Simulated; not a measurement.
Pressure series in ZnCu2SnSe4

The parent structure is ZnCu2SnSe4 (space group I-42m, No. 121; a = 5.764 Å, c = 11.521 Å).

Cell and atoms are relaxed at each pressure.

Computed with PBE/PAW, no spin-orbit coupling, earlier PAW set.

Notes on the quantities. enthalpy: H = E + PV relative to the base's energy.

```json
[
 {"case": "base", "shortest interatomic distance": "2.430 Å", "enthalpy": "–", "density": "5.44 g/cm³"},
 {"case": "pressure 3 GPa", "shortest interatomic distance": "2.390 Å", "enthalpy": "+0.44 eV/atom", "density": "5.71 g/cm³"},
 {"case": "pressure 7 GPa", "shortest interatomic distance": "…", "enthalpy": "+0.99 eV/atom", "density": "…"},
 {"case": "pressure 15 GPa", "shortest interatomic distance": "2.288 Å", "enthalpy": "+2.03 eV/atom", "density": "6.48 g/cm³"},
 {"case": "pressure 30 GPa", "shortest interatomic distance": "2.212 Å", "enthalpy": "+3.82 eV/atom", "density": "7.16 g/cm³"}
]
```

Q: Fill in the withheld entries from the trend.

A: 
- pressure 7 GPa, shortest interatomic distance: 2.349 Å
- pressure 7 GPa, density: 6.00 g/cm³

Load acts through the strain it causes; cell and atoms are relaxed under it. Stability against distortions was not tested. No other phases were tried under pressure. All final runs are without spin polarisation.
